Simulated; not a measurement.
The parent structure is InAgTe$_{2}$ in the chalcopyrite structure (space group I-42d, No. 122; a = 6.569 Å, c = 12.999 Å). Axes: x, y, z lie along a, b, c of the conventional cell.

The values are results of PBE (PAW; 420 eV plane waves; no SOC), not measurements.

Strains are applied to the cell and any free atomic positions relax.

One change was made to it. Results:

```tsv
quantity	base	after
shortest interatomic distance	2.813 Å	2.838 Å
pressure (mean of the normal stresses, compression positive)	0.0 GPa	-0.8 GPa
energy relative to the base (free energy F)	0 meV/atom	+2.6 meV/atom
```

Q: Which of these changes matches the shifts?
A. uniaxial strain ε_xx = +0.75 %
B. uniaxial strain ε_xx = +3.00 %
C. uniaxial strain ε_xx = +1.50 %
D. uniaxial strain ε_xx = +2.25 %

A: D, uniaxial strain ε_xx = +2.25 %. For comparison, the energy relative to the base in the other runs: uniaxial strain ε_xx = +0.75 % gives +0.3 meV/atom; uniaxial strain ε_xx = +1.50 % gives +1.1 meV/atom; uniaxial strain ε_xx = +3.00 % gives +4.5 meV/atom.

Whether these cells are dynamically stable was not tested. The final runs are not spin-polarised.
